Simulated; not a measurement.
Base system: SnTe in the rock salt structure (space group Fm-3m, No. 225; a = 6.409 Å). Axes: x, y, z lie along the cube axes.

Level of theory: PBE, no spin-orbit coupling.

Strains are applied to the cell and any free atomic positions relax; under biaxial strain the out-of-plane vector relaxes too.

One change was made to it. Results:

The energy goes up by 5.8 meV/atom; the shortest interatomic distance decreases by 0.048 Å (3.205 Å → 3.157 Å); the band gap goes from 0.05 eV to zero.

Question: What was done to the base?
A) biaxial strain +2.00 %, plane normal [001], relaxed out of plane
B) biaxial strain −1.50 %, plane normal [001], relaxed out of plane
C) biaxial strain +1.00 %, plane normal [001], relaxed out of plane
D) biaxial strain −0.50 %, plane normal [001], relaxed out of plane

Answer: B, biaxial strain −1.50 %, plane normal [001], relaxed out of plane. For comparison, the energy relative to the base in the other runs: biaxial strain +2.00 %, plane normal [001], relaxed out of plane gives +9.0 meV/atom; biaxial strain −0.50 %, plane normal [001], relaxed out of plane gives +0.6 meV/atom; biaxial strain +1.00 %, plane normal [001], relaxed out of plane gives +2.3 meV/atom.

With Te present, leaving out spin-orbit coupling can change the band edges. No phonon test of stability was made. The final runs are not spin-polarised. Gaps under 0.05 eV, about the width of the smearing, are given as zero. A zero or small gap of SnTe can be the functional's error rather than a property of the material.
